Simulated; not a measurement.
The (21-30) surface of hcp Sc in its 1x1 cell, outermost plane spacing 0.36 Å in the ideal cut

These are PBE (plane waves to 420 eV, PAW) values and carry that method's errors.

Slab: 20 atoms, 10.1 Å thick at the start (thin: gaps and levels are the slab's own); k 7x5x1, smearing 0.1 eV, dipole-corrected; all atoms relaxed; start symmetry kept, larger cells not searched; no spin, no spin-orbit, no U.

| Quantity | Result |
|---|---|
| surface energy (mean of both faces) | 79 meV/Å² |
| surface energy before relaxation | 1.32 J/m² |
| work function of the top face | 3.19 eV |
| energy released by relaxation | 0.32 eV |
| cost | roughly 13 core-minutes |
